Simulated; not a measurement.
The reference is Na in the bcc (W type) structure (space group Im-3m, No. 229; a = 4.197 Å).

The other end (x = 1) is K in the bcc (W type) structure (space group Im-3m, No. 229): 73.74 Å³/atom, gap zero.

Method: Kohn–Sham DFT with the PBE functional, run with PAW and 420 eV plane waves, no spin-orbit coupling.

For the base:

| Property | Value |
|---|---|
| Shortest interatomic distance | 3.634 Å |

Now apply this change: a fraction x = 0.75 of the Na sites is given to K, ordered in a cell of 4 atoms (starting symmetry Immm) and fully relaxed.

Tabulated Pauling electronegativity and covalent radius: Na 0.93, 1.66 Å; K 0.82, 2.03 Å.

Starting cell:

```xyz
4
Lattice="0.0000 0.0000 -5.0539 -5.0539 5.0539 0.0000 7.5808 2.5269 2.5269" Properties=species:S:1:pos:R:3 pbc="T T T"
K      0.0000     0.0000     0.0000
K     -2.5269     2.5269    -2.5269
K      0.0000     5.0539     0.0000
Na     2.5269     2.5269    -2.5269
```

Question: Predict the new mixing energy.

Answer: The mixing energy is +0.02 eV/atom (to 0.01 eV only: unlike meshes or grids).

Question: How does this affect the deviation of the volume from the linear?

Answer: The deviation of the volume from the linear (Vegard-type) interpolation comes out as -1.7 %.

Question: Predict the new shortest interatomic distance.

Answer: The shortest interatomic distance increases by 0.5493 Å, from 3.634 Å to 4.184 Å.

Each cell is one ordered arrangement of few atoms, which overstates ordering effects compared with a random alloy. Whether these cells are dynamically stable was not tested.
